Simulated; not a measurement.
Nb3Au, pressure series

Start from Nb3Au in the A15 (Cr3Si type) structure (space group Pm-3n, No. 223; a = 5.174 Å).

Cell and atoms are relaxed at each pressure.

The values are results of an electronic-structure code, PBEsol, PAW, cutoff 420 eV, spin-orbit coupling left out, not measurements.

Notes on the quantities. enthalpy: H = E + PV relative to the base's energy.

| case | lattice parameter a | enthalpy |
|---|---|---|
| base | 5.174 Å | – |
| pressure 0.3 GPa | 5.172 Å | +0.03 eV/atom |
| pressure 0.7 GPa | 5.168 Å | +0.08 eV/atom |
| pressure 1.5 GPa | 5.162 Å | +0.16 eV/atom |
| pressure 3 GPa | 5.149 Å | +0.32 eV/atom |
| pressure 5 GPa | 5.134 Å | +0.53 eV/atom |
| pressure 7.5 GPa | 5.115 Å | +0.80 eV/atom |
| pressure 10 GPa | 5.097 Å | +1.06 eV/atom |

Load acts through the strain it causes; cell and atoms are relaxed under it. Whether these cells are dynamically stable was not tested. No other phases were tried under pressure. All final runs are without spin polarisation.
